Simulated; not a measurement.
The parent structure is AlN in the wurtzite structure (space group P6_3mc, No. 186; a = 3.114 Å, c = 4.984 Å).

One thing is altered: cell and atoms relaxed at a pressure of 0.9 GPa.

Levels (PAW): PBEsol (420 eV, no spin-orbit coupling); r2SCAN (500 eV, spin-orbit coupling left out); HSE06 (420 eV, no spin-orbit coupling).

At the geometry relaxed with PBEsol, these levels gave the following band gaps, in shuffled order: (a) 4.13 eV, (b) 5.58 eV, (c) 4.86 eV.

Question: Match each gap to its level.

Answer: (a) PBEsol; (b) HSE06; (c) r2SCAN.

Single points use the geometry relaxed with PBEsol. Load acts through the strain it causes; cell and atoms are relaxed under it. No phonon test of stability was made.
